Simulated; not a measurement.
A 65-atom cell of K interstitial in silicon, charge +1, off equilibrium (a step of a relaxation). Method: PBE, PAW (plane waves to 420 eV). 2×2×2 shifted k-points, no spin polarisation. The relaxation began from host sites, with small random moves. Other starts of this defect can end lower.

```
65
Lattice="10.940 0.000 0.000 0.000 10.940 0.000 0.000 0.000 10.940" Properties=species:S:1:pos:R:3 pbc="T T T"
Si    -0.001    -0.001    -0.004
Si    -0.029     2.718     2.716
Si     1.360     1.363     1.361
Si     1.295     4.086     4.079
Si     2.715    -0.026     2.720
Si     2.723     2.714    -0.028
Si     4.071     1.292     4.119
Si     4.116     4.113     1.287
Si    -0.023    -0.028     5.468
Si    -0.020     2.733     8.217
Si     1.296     1.290     6.902
Si     1.358     4.098     9.569
Si     2.735    -0.025     8.225
Si     2.645     2.617     5.545
Si     4.104     1.351     9.569
Si     4.102     4.116     6.900
Si    -0.025     5.467    -0.028
Si    -0.024     8.219     2.733
Si     1.293     6.904     1.292
Si     1.352     9.561     4.103
Si     2.635     5.555     2.623
Si     2.736     8.227    -0.023
Si     4.106     6.905     4.125
Si     4.108     9.571     1.360
Si    -0.013     5.483     5.482
Si    -0.006     8.206     8.203
Si     1.363     6.840     6.844
Si     1.353     9.571     9.569
Si     2.721     5.481     8.222
Si     2.726     8.224     5.487
Si     4.103     6.849     9.569
Si     4.106     9.570     6.849
Si     5.473    -0.016    -0.015
Si     5.530     2.669     2.662
Si     6.887     1.316     1.311
Si     6.914     4.087     4.102
Si     8.219    -0.016     2.732
Si     8.222     2.732    -0.018
Si     9.572     1.347     4.099
Si     9.569     4.102     1.349
Si     5.488    -0.021     5.484
Si     5.487     2.721     8.222
Si     6.843     1.363     6.843
Si     6.853     4.099     9.569
Si     8.204    -0.005     8.209
Si     8.230     2.717     5.489
Si     9.574     1.352     9.570
Si     9.575     4.106     6.844
Si     5.492     5.482    -0.026
Si     5.486     8.225     2.723
Si     6.842     6.841     1.362
Si     6.849     9.573     4.097
Si     8.229     5.484     2.715
Si     8.207     8.206    -0.004
Si     9.569     6.844     4.105
Si     9.571     9.574     1.350
Si     5.540     5.568     5.559
Si     5.472     8.222     8.225
Si     6.900     6.904     6.901
Si     6.850     9.574     9.576
Si     8.222     5.466     8.220
Si     8.220     8.224     5.465
Si     9.566     6.852     9.568
Si     9.566     9.566     6.851
K      4.133     4.096     4.087
```

Problem. Which atoms (counted from 1) feel the largest forces, and how much energy is released by the end of this relaxation?

Solution. 
```
atom     Fx     Fy     Fz  size (eV/Å)
----  -----  -----  -----  -----------
Si34   0.94  -1.12  -0.92         1.73
Si57   0.83   0.47   0.61         1.13
Si14  -0.58  -0.11   0.61         0.85
K65   -0.69   0.28   0.30         0.80
Si21  -0.31   0.47  -0.24         0.61
Si7    0.31  -0.47  -0.17         0.59
```
Relaxation lowers the energy by 0.24 eV.
